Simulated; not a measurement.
ZnS (F-43m), PBE with spin-orbit coupling, rigid bands run with an electronic-structure code: Condition of this run: functional PBE, cell relaxed with it. band gap 1.99 eV, N_c = 1.82e18 cm⁻³ and N_v = 5.35e19 cm⁻³ at 300 K, conductivity masses of 0.179 mₑ (electrons) and 0.916 mₑ (holes). Take k_BT = 0.02585 eV.

### Question
What thermal injection velocity √(2k_BT/πm) limits a ballistic channel?

### Answer
1.27e7 cm/s for electrons and 5.62e6 cm/s for holes, a ratio of √(m_h/m_e) = 2.26, for dilute carriers.

### Question
Find the intrinsic carrier density and the intrinsic Fermi level.

### Answer
n_i = √(N_c N_v) exp(−E_g/2k_BT) = 9.87e18 × exp(−38.49) = 1.9e2 cm⁻³. The level lies (k_BT/2) ln(N_v/N_c) = 44 meV from mid-gap (positive towards the conduction band). Each 0.1 eV added to the gap lowers n_i by a factor of 6.9.

### Question
What built-in voltage has an abrupt junction with N_A = 1e17 and N_D = 1e17 cm⁻³, all dopants ionised?

### Answer
V_bi = E_g/e − (k_BT/e) ln(N_c N_v/(N_A N_D)) = 1.99 − 0.02585 × 9.18 = 1.75 V. It follows the computed gap one for one.

Rigid, parabolic bands with the computed gap; masses take one relaxation time for all states.
